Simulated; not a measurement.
Surface energy of the (11-20) surface of rhombohedral As in its 1x1 cell, outermost plane spacing 1.89 Å in the ideal cut, worked from total energies, which count from the potentials' own zero.

These are PBE with D3(BJ) dispersion (plane waves to 420 eV, PAW) values and carry that method's errors.

Set-up: 14 atoms, 11.3 Å thick at the start; mesh 9x7x1; 0.1 eV smearing; dipole correction on; all atoms relaxed; start symmetry kept, larger cells not searched; no spin, no spin-orbit, no U.

```csv
quantity,value
"slab, As14",-67989.3858 eV
"bulk cell, As2, on the slab's in-plane mesh",-9713.1054 eV
area of one face,22.096 Å²
```

Question: What surface energy follows, as the mean over the slab's two faces?

Answer: the slab holds N = 7 bulk cells, so E(slab) − N·E(bulk) = 2.352 eV. Divided by 2A = 44.19 Å² this is 53.2 meV/Å², and with 1 eV/Å² = 16.02 J/m², γ = 0.85 J/m².
